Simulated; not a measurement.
**(GaN)2/(ZnO)6 wurtzite (10-10) superlattice on ZnO**

A (10-10) superlattice of 2 layers of GaN and 6 of ZnO (both in the wurtzite type), in-plane lattice that of ZnO; the cell holds Ga4N4Zn12O12.

Calculation: PBE (plane waves to 420 eV, PAW). Spin–orbit coupling is left out; PBE gaps are too small against experiment. Its k-point mesh 7×5×1, Fermi–Dirac width 0.01 eV.

| Property | Value |
|---|---|
| period | 22.57 Å |
| in-plane lattice vector | 3.279 Å |
| strain of bulk GaN held on this lattice, in plane and along the normal | +1.91 and +0.96 %, then -0.88 % |
| PBE gap of the superlattice over the mesh and listed points off it | 0.70 eV |

```
CELL_PARAMETERS angstrom
      3.27949     0.00000     0.00000
      0.00000     5.29381     0.00000
      0.00000     0.00000    22.57424
ATOMIC_POSITIONS crystal
  Ga 0.00000 0.99270 0.00142
  N  0.00000 0.36107 0.00242
  Ga 0.50000 0.48592 0.04026
  N  0.50000 0.86159 0.03847
  Ga 0.50000 0.98592 0.12221
  N  0.50000 0.36159 0.12399
  Ga 0.00000 0.49270 0.16105
  N  0.00000 0.86107 0.16005
  Zn 0.00000 0.98977 0.24298
  O  0.00000 0.38098 0.24353
  Zn 0.50000 0.50377 0.28736
  O  0.50000 0.88233 0.28839
  Zn 0.50000 0.00322 0.37159
  O  0.50000 0.38310 0.37078
  Zn 0.00000 0.50452 0.41317
  O  0.00000 0.88325 0.41383
  Zn 0.00000 0.00428 0.49756
  O  0.00000 0.38354 0.49700
  Zn 0.50000 0.50445 0.53907
  O  0.50000 0.88352 0.53955
  Zn 0.50000 0.00445 0.62340
  O  0.50000 0.38352 0.62292
  Zn 0.00000 0.50428 0.66491
  O  0.00000 0.88354 0.66547
  Zn 0.00000 0.00452 0.74930
  O  0.00000 0.38325 0.74864
  Zn 0.50000 0.50322 0.79088
  O  0.50000 0.88310 0.79169
  Zn 0.50000 0.00377 0.87511
  O  0.50000 0.38233 0.87408
  Zn 0.00000 0.48977 0.91949
  O  0.00000 0.88098 0.91894
```
